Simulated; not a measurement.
Model: C(111) 1x1 surface, 12 top atoms, 3 bilayers, bottom bilayer H-capped and fixed, every top atom capped by H; cell 7.5 x 8.7 Å; H removed to leave two neighbouring bare sites; about 5 Å thick over the host's atoms, 36 atoms held. These are PBE-D3(BJ) (plane waves to 420 eV, PAW) values and carry that method's errors. k mesh 2 x 1 x 1. Some slab states were started with spin and the others were run without it. Slab thickness, cell and mesh are as stated and are not converged limits. All energies are electronic energies at 0 K, without vibrations. Each state was relaxed from one prepared geometry.

One TMA a cell is brought to C(111):H with two neighbouring bare sites. Relaxed result near the molecule:

```
atom     x (Å)   y (Å)   z (Å)
------  ------  ------  ------
C(15)    0.002   4.352   6.724
C(17)    1.263   5.079   6.238
H(29)   -0.004   4.356   7.828
H(30)    1.261   6.537   7.825
C(34)    2.509   2.906   6.275
H(45)    2.520  -0.006   7.823
H(46)    3.800   2.154   7.832
C(47)    2.518   4.358   6.615
H(61)    3.771   6.535   7.823
H(76)    5.033  -0.007   7.819
H(77)    6.286   2.167   7.823
H(92)    5.036   4.352   7.821
H(93)    6.289   6.529   7.820
Al(b0)   3.652   2.742  10.308
C(b1)    2.133   3.957  10.049
H(b2)    1.157   3.507  10.277
H(b3)    2.227   4.892  10.622
H(b4)    2.123   4.245   8.979
C(b5)    5.476   3.464  10.515
H(b6)    5.599   4.486  10.130
H(b7)    5.726   3.500  11.590
H(b8)    6.244   2.832  10.044
C(b9)    3.395   0.804  10.546
H(b10)   3.440   0.554  11.620
H(b11)   2.423   0.448  10.177
H(b12)   4.181   0.206  10.062
```

### Question
What is the adsorption energy against the free TMA and the slab before, and how much of it is dispersion?

### Answer
-0.51 eV (negative: bound); the D3 term gives -0.55 eV of it. Its closest contacts to the rest of the cell: H(b8)...H(77) 2.32 Å, H(b6)...H(92) 2.38 Å, H(b11)...H(45) 2.40 Å.

Here TMA is trimethylaluminium monomer, Al(CH3)3.
